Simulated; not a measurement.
**What tensor shear ε_xy = +1.43 % does to KCl**

Consider KCl in the rock salt structure (space group Fm-3m, No. 225; a = 6.3814 Å). Axes: x, y, z lie along the cube axes.

Perturbation: tensor shear ε_xy = +1.43 % (engineering shear γ = 0.0286), atoms relaxed at fixed cell.

The values are results of Kohn–Sham DFT with the PBE functional, run with PAW and 420 eV plane waves, without spin-orbit coupling, not measurements. Γ-centred 9×9×9 mesh, Fermi–Dirac width 0.05 eV.

```csv
quantity,base,changed,shift
space group,Fm-3m (No. 225),Immm (No. 71),–
shortest interatomic distance,319.1 pm,319.1 pm,0.0 pm
energy relative to the base (free energy F),0 meV/atom,+0.5 meV/atom,+0.5 meV/atom
band gap,5.05 eV,5.02 eV,-0.03 eV
gap character,direct at Γ,direct at Γ,–
electron mass,0.45 mₑ (at Γ),0.45 mₑ (at Γ),–
"valence-band top at Γ (three highest levels, from the VBM)","0.00, 0.00, 0.00 eV","0.00, -0.03, -0.05 eV",–
"stress (xx, yy, zz, yz, xz, xy; compression positive)",–,"(0.00, 0.00, 0.00, 0.00, 0.00, -0.19) GPa",–
```

Final structure:

```
KCl
1.0
    0.04563     3.19072     3.19072
    3.19072     0.04563     3.19072
    3.23635     3.23635     0.00000
K Cl
1 1
Direct
  0.00000   0.00000   0.00000
  0.50000   0.50000   0.50000
```

The cells carry an imposed strain or load. Effective masses come from finite differences of ±0.01 Å⁻¹. No phonon test of stability was made. Labels are those of the standard path for the cell's own space group.
